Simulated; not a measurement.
Structures of equal composition on the (111)A surface of zinc-blende GaAs (Ga plane on top): 2x2 O adatom at H3; 2x2 O adatom at T4. The slabs share one bottom face, and each structure is named by its start. These are constructed structures in small cells; real faces may alloy, dewet or reconstruct in larger ones, and not all known structures of the face are among them. Slabs of about 14 Å, Fermi-Dirac smearing of 0.025 eV. Bottom of the slabs: H caps. Relaxed from the named starts with such symmetry as they have, on meshes of like density; energies extrapolated to zero smearing; spin only where a row says so; no spin-orbit coupling, no U. Brackets mark spin-polarised runs, whose order is one that fits the cell. Where a second, spin-polarised start was run, the lower counts.

Calculation: r2SCAN, at the PBE geometry (plane waves to 500 eV, PAW).

Problem. Put the candidates in order of energy per 1x1 cell, lowest first, for r2SCAN, at the PBE geometry.

Solution. 2x2 O adatom at T4 (0.000 eV (2 Ga–O bonds formed; 1 As–O bonds broke) [spin start, no net moment], no gap on the mesh), 2x2 O adatom at H3 (0.094 eV [spin, 1.0 μB a cell], no gap on the mesh)
